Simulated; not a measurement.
The parent structure is NbN in the rock salt structure (space group Fm-3m, No. 225; a = 4.4213 Å).

Levels (PAW): PBE (420 eV, spin-orbit coupling left out); r2SCAN (500 eV, no spin-orbit coupling).

The geometry is relaxed with PBE.

| Quantity | Value |
|---|---|
| PBE pressure | 0.0 GPa |

With r2SCAN at the same geometry, the pressure goes from zero to -2.2 GPa.

Single points use the geometry relaxed with PBE. Their cutoffs differ, which shifts pressures a little. Whether these cells are dynamically stable was not tested. The final runs are not spin-polarised.
